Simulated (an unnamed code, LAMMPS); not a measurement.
**Pair distribution: Amorphous Ge, 1000 atoms, melt quenched at 30 K/ps, density 0.99 of the crystal's**

Cell 28.90 × 28.90 × 28.90 Å, Ge1000, 1000 atoms. Prepared with Tersoff's 1989 multicomponent potential (SiCGe.tersoff) run with LAMMPS: melt at 3500 K, cooled from 2600 to 500 K at 30 K/ps at fixed volume, minimised. 

Level of theory: PBE, support functions at accuracy medium on the grid of 370 eV (norm-conserving potentials; the unnamed code).

Geometry partly relaxed: the largest remaining force component is 0.210 eV/Å.

```
r (Å) | g(r)
    1.950 |  0.000
    2.050 |  0.000
    2.150 |  0.000
    2.250 |  0.000
    2.350 |  0.000
    2.450 | ############### 3.28
    2.550 | ############################## 6.60
    2.650 | ####### 1.48
    2.750 | ## 0.518
    2.850 | # 0.189
    2.950 |  0.075
    3.050 | # 0.140
    3.150 | # 0.143
    3.250 | # 0.193
    3.350 | # 0.264
    3.450 | ## 0.361
    3.550 | ### 0.585
    3.650 | #### 0.819
    3.750 | ###### 1.23
    3.850 | ####### 1.62
    3.950 | ######## 1.77
    4.050 | ######## 1.86
    4.150 | ######### 1.88
    4.250 | ######## 1.71
    4.350 | ####### 1.48
    4.450 | ##### 1.11
    4.550 | ##### 1.04
    4.650 | #### 0.851
    4.750 | #### 0.892
    4.850 | #### 0.821
    4.950 | #### 0.771
    5.050 | ### 0.726
    5.150 | ### 0.733
    5.250 | ### 0.762
    5.350 | ### 0.709
    5.450 | ### 0.742
    5.550 | #### 0.779
    5.650 | #### 0.839
    5.750 | #### 0.989
    5.850 | ##### 1.05
    5.950 | ##### 1.15
    6.050 | ###### 1.22
    6.150 | ###### 1.29
    6.250 | ##### 1.19
    6.350 | ##### 1.14
    6.450 | #### 0.981
    6.550 | #### 0.963
    6.650 | #### 0.908
    6.750 | #### 0.850
    6.850 | #### 0.869
    6.950 | #### 0.896
```

Q: What do the first shell and the bonding look like?

A: 
- coordination (neighbours within 2.991 Å) = 0.1 % 2-fold, 2.0 % 3-fold, 84.4 % 4-fold, 13.4 % 5-fold, 0.1 % 6-fold
- Ge-Ge bonds, mean ± spread = 2.557 ± 0.087 Å
- bond angles, mean ± spread = 107.7° ± 16.0°
